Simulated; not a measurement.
## C: response to strain

Start from C in the diamond structure (space group Fd-3m, No. 227; a = 3.5716 Å). Axes: x, y, z lie along the cube axes.

Strains are applied to the cell and any free atomic positions relax; under biaxial strain the out-of-plane vector relaxes too.

Calculations: PBE, PAW, 420 eV (no SOC), earlier PAW set.

Candidates:
(a) biaxial strain +2.46 %, plane normal [110], relaxed out of plane
(b) isotropic strain −5.36 %
(c) biaxial strain +1.45 %, plane normal [110], relaxed out of plane
(d) biaxial strain −3.00 %, plane normal [110], relaxed out of plane
(e) biaxial strain +1.13 %, plane normal [111], relaxed out of plane

Before the change:

| Quantity | Value |
|---|---|
| Band gap | 4.13 eV |

Task: Order them by band gap, highest first.

Result: (b) isotropic strain −5.36 % (4.51 eV), (e) biaxial strain +1.13 %, plane normal [111], relaxed out of plane (4.07 eV), (c) biaxial strain +1.45 %, plane normal [110], relaxed out of plane (3.96 eV), (a) biaxial strain +2.46 %, plane normal [110], relaxed out of plane (3.85 eV), (d) biaxial strain −3.00 %, plane normal [110], relaxed out of plane (3.66 eV)

A biaxial case was relaxed in a doubled cell and then solved in the primitive one. No phonon test of stability was made.
